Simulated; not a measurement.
# CsPbBr3, pressure series

Base system: CsPbBr₃ in the cubic perovskite structure (space group Pm-3m, No. 221; a = 5.770 Å).

Cell and atoms are relaxed at each pressure.

Level of theory: LDA, PAW, 420 eV (without spin-orbit coupling).

```tsv
pressure (GPa)	volume per atom (Å³/atom)
-1	40.138
0	38.424
0.3	37.984
0.7	37.440
1.5	36.466
3	34.961
5	33.391
7.5	?
10	30.535
```

Task: Fit the third-order Birch–Murnaghan form P(V) = (3B₀/2)[(V₀/V)^(7/3) − (V₀/V)^(5/3)]·[1 + (3/4)(B₀′ − 4)((V₀/V)^(2/3) − 1)] (squares taken in P) to the rows shown and predict the withheld row.

Result: Least squares on the printed values gives V₀ = 38.425 Å³/atom, B₀ = 25.7 GPa, B₀′ = 4.6; this predicts 31.800 Å³/atom, and the run gives 31.804 Å³/atom, 0.004 higher.

A case with no gap was solved on a k-mesh chosen for an insulator, which is coarse for it. Load acts through the strain it causes; cell and atoms are relaxed under it. Stability against distortions was not tested. No other phases were tried under pressure. The final runs are not spin-polarised. Many cubic perovskites are stable only at high temperature; tilts and polar distortions were not tested. This is not the structure that CsPbBr3 has at room temperature and ambient pressure.
